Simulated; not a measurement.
## TiSe2: thickness series

Base system: TiSe₂ in the CdI2 type structure (space group P-3m1, No. 164; a = 3.543 Å, c = 6.075 Å; layered, stacked along the Cartesian z axis).

Free-standing slabs (3 atom(s) a layer) normal to the stacking axis with 15 Å of vacuum; in-plane cell relaxed.

Computed with r2SCAN+rVV10, scalar-relativistic without spin-orbit coupling.

Notes on the quantities. excess energy per area of both faces: slab less bulk energy over the cell's area: twice a surface energy; uncertain by up to 0.2 J/m².

| change | in-plane lattice parameter a | excess energy per area of both faces | thickness between the outermost nuclei | shortest interatomic distance |
|---|---|---|---|---|
| base | 6.696 bohr | – | – | 4.818 bohr |
| 1 layer | 6.692 bohr | 0.35 J/m² | 3.05 Å | 4.818 bohr |
| 2 layers | 6.692 bohr | 0.4 J/m² | 9.15 Å | 4.814 bohr |
| 3 layers | 6.692 bohr | 0.4 J/m² | 15.24 Å | 4.814 bohr |
| 4 layers | 6.693 bohr | 0.4 J/m² | 21.32 Å | 4.813 bohr |

Slab and bulk use different k-meshes, which limits the precision of the excess energy. Whether these cells are dynamically stable was not tested. The final runs are not spin-polarised.
